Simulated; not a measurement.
Start from KZnF₃ in the cubic perovskite structure (space group Pm-3m, No. 221; a = 4.127 Å). Axes: x, y, z lie along the cube axes.

Now apply this change: a pure shear with ε_xy = ε_yx = 0.0100; the atoms relax in the strained cell.

Method: plane-wave PAW DFT at the PBE level (unnamed code 420 eV), no SOC.

Task: Give the band edges at the high-symmetry points of the new zone, measured from its valence-band maximum.

Result: 
```csv
point,valence edge (eV),conduction edge (eV)
Γ,-1.47,3.71
Y,0.00,7.83
C₀,0.00,7.83
Σ₀,0.00,7.83
Z,-1.45,6.34
A₀,0.00,8.47
E₀,0.00,8.47
T,0.00,8.47
S,-1.45,6.34
R,0.00,7.83
```

The gap is 3.71 eV, indirect, T → Γ.

Whether these cells are dynamically stable was not tested. Many cubic perovskites are stable only at high temperature; tilts and polar distortions were not tested. k-point labels follow each cell's own Brillouin zone.
